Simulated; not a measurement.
Worked example: self-consistent single point of KNbO3 (Pm-3m, 5 atoms in the cell) in the unnamed code.

Method of the run: LDA (PW92), default PAW files made with PBE (plane waves; the unnamed code).

```
KNbO3
1.0
    4.03724     0.00000     0.00000
    0.00000     4.03724     0.00000
    0.00000     0.00000     4.03724
K Nb O
1 1 3
Direct
  0.00000   0.00000   0.00000
  0.50000   0.50000   0.50000
  0.00000   0.50000   0.50000
  0.50000   0.00000   0.50000
  0.50000   0.50000   0.00000
```

Reference input (self-consistent single point, DFT, LDA (PW92), plane waves, default PAW files made with PBE): basis.ecutwfc = 420 eV; kpoints.mp_grid.grid = 4 4 4; kpoints.mp_grid.shift = 0.5 0.5 0.5; hamiltonian.xc = lda; hamiltonian.pseudopotentials = {kind: paw} (the program's default PAW files); scf.occupations.method = fixed. This run's input differs from it in these lines:

Unnamed-code input:
```diff
@@ -12,3 +12,3 @@
 basis:
-  ecutwfc: 420.0
+  ecutwfc: 485.0
 kpoints:
```

Output, abridged:

```
SCF iter   1: F=—  HF=-7610.235657 eV  |F-HF|=—  |Δ(HF+E_count)|=         —  Δρ=1.86e-2  dr2=2.11e-1  ethr=1.77e-3  ⟨swp⟩=4.8  Hψ=422  notcnv=0  defer=11
all-band conjugate gradients solve this SCF's bands
preconditioner: auto → Resta (q_TF=auto, 2.511 Å⁻¹)
SCF iter   2: F=—  HF=-7610.198411 eV  |F-HF|=—  |Δ(HF+E_count)|=   3.72e-2  Δρ=8.26e-3  dr2=3.51e-2  ethr=5.28e-4  ⟨swp⟩=2.0  Hψ=174  notcnv=0  defer=9
SCF iter   3: F=—  HF=-7610.191420 eV  |F-HF|=—  |Δ(HF+E_count)|=   6.99e-3  Δρ=3.03e-3  dr2=4.09e-3  ethr=8.76e-5  ⟨swp⟩=2.0  Hψ=151  notcnv=0  defer=9
SCF iter   4: F=—  HF=-7610.190120 eV  |F-HF|=—  |Δ(HF+E_count)|=   1.30e-3  Δρ=3.74e-4  dr2=7.78e-5  ethr=1.02e-5  ⟨swp⟩=2.2  Hψ=162  notcnv=0  defer=10
SCF iter   5: F=—  HF=-7610.190128 eV  |F-HF|=—  |Δ(HF+E_count)|=   8.77e-6  Δρ=7.05e-5  dr2=5.80e-6  ethr=1.94e-7  ⟨swp⟩=1.8  Hψ=144  notcnv=0  defer=4
SCF iter   6: F=—  HF=-7610.190128 eV  |F-HF|=—  |Δ(HF+E_count)|=   3.98e-7  Δρ=2.56e-5  dr2=6.21e-7  ethr=1.45e-8  ⟨swp⟩=2.2  Hψ=137  notcnv=0  defer=4
SCF iter   7: F=-7610.190128 eV  HF=-7610.190128 eV  |F-HF|=7.07e-9  |Δ(HF+E_count)|=   7.40e-8  Δρ=4.84e-6  dr2=1.79e-8  ethr=2.50e-10  ⟨swp⟩=10.0  Hψ=452  notcnv=0
SCF 1 converged in 7 iterations: F = -7610.190128 eV  dr2 = 1.79e-8
Free energy (F): -7610.190128 eV
Internal energy: -7610.190128 eV  (E = F + TS)
E sigma→0 (E₀):  -7610.190128 eV
Fermi energy:    7.504378 eV
--- Forces (eV/Å), atoms counted from 1 ---
  atom   1  K     -0.00000000    -0.00000000     0.00000000
   [... zero for the other atoms too ...]
--- Stress (GPa, compression-positive) ---
      -11.219481       0.000000       0.000000
        0.000000     -11.219481       0.000000
        0.000000       0.000000     -11.219481
  P = ⅓ Tr σ = -11.2195 GPa (-112.195 kbar)
  The stress holds the Pulay correction. Without it, at fixed plane waves, as pw.x and ABINIT print it: P = -11.2599 GPa
```

The run converged in 7 iterations. Against the reference run the free energy goes down by 4.9 meV/atom, the pressure hardly changes (-11.24 to -11.22 GPa) and the gap on the mesh moves little (2.343 to 2.342 eV).

The starting cell comes from a database of computed structures (which also holds hypothetical and non-ambient phases and stackings), without a prior relaxation at this level. Its lattice was rescaled by a random factor within 2.5 % of one. The unnamed code's pressure includes its estimate of the finite-basis (Pulay) stress. The shifted mesh does not hold Γ, so a gap read on it misses any band edge there.
